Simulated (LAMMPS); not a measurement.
Pressure dependence of Pd (fcc) at 2380 K, from the melt.

Computed with classical MD, pair style meam, file library.meam (library.meam-Pd), run in LAMMPS.

```tsv
P (GPa)	state	volume	coordination number	self-diffusion coefficient of Pd (not corrected for cell size)
0	liquid	19.06 ± 0.02 Å³/atom	9.4 (counted to 3.50 Å)	(9.2 ± 0.2) × 10^-5 cm²/s
2	liquid	17.76 ± 0.01 Å³/atom	12.9 (counted to 3.86 Å)	(7.5 ± 0.3) × 10^-5 cm²/s
5	liquid	16.735 ± 0.004 Å³/atom	12.0 (counted to 3.66 Å)	(5.4 ± 0.2) × 10^-5 cm²/s
```

Caution: the potential MEAM library.meam-Pd is a first-neighbour MEAM set with a 4 Å cutoff, used here without a parameter file and away from the static properties it was fitted to.

Caution (rows 2; 5): a run this short can hold a crystal over, or a liquid under, the potential's own melting point, which these runs don't give.

The coordination numbers are counted to the first minimum of g(r), which is shallow and lies at a different radius in each row, so their rise and fall is no trend with pressure.

States go by the mean squared displacement: a species diffuses where it passes 1.5 Å², still rises and gives D over 1e-6 cm²/s; a crystal has left its structure where atoms lie 0.35 Å off their sites on average or a cubic box changes its shape by 3 %, or the axial ratios of another lie 8 % off the starting cell's, which the potential's own relaxation can also do.

Errors of D are the spread over four groups of atoms in one short run; a floor of about 5 %, a picked value, is safer.

Errors shown are sampling errors alone.
